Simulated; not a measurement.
The reference is LaRu₂ in the cubic Laves (MgCu2 type) structure (space group Fd-3m, No. 227).

```
CELL_PARAMETERS angstrom
      0.00000     3.80030     3.80030
      3.80030     0.00000     3.80030
      3.80030     3.80030     0.00000
ATOMIC_POSITIONS crystal
  La 0.25000 0.25000 0.25000
  La 0.00000 0.00000 0.00000
  Ru 0.62500 0.62500 0.12500
  Ru 0.62500 0.12500 0.62500
  Ru 0.62500 0.62500 0.62500
  Ru 0.12500 0.62500 0.62500
```

Level of theory: PBEsol (plane waves to 420 eV, PAW, no SOC).

For the base:

- Volume per atom = 18.29 Å³
- Largest site moment = 0.00 μB

Perturbation: every Ru is replaced by Co, then cell and atoms are relaxed.

Task: How does this affect the volume per atom and largest site moment?

Result: The volume per atom falls by 3.117 Å³ to 15.18 Å³; the largest site moment goes from zero to 0.33 μB.

Other magnetic orders, which the real material may have, were not ruled out. Whether these cells are dynamically stable was not tested. For LaCo2 in this form, whether it has been made was not checked. Seeded moments were not kept for Ru → Co. Spin-polarised in the final run: LaCo2; the other runs are not.

The program is an electronic-structure code.
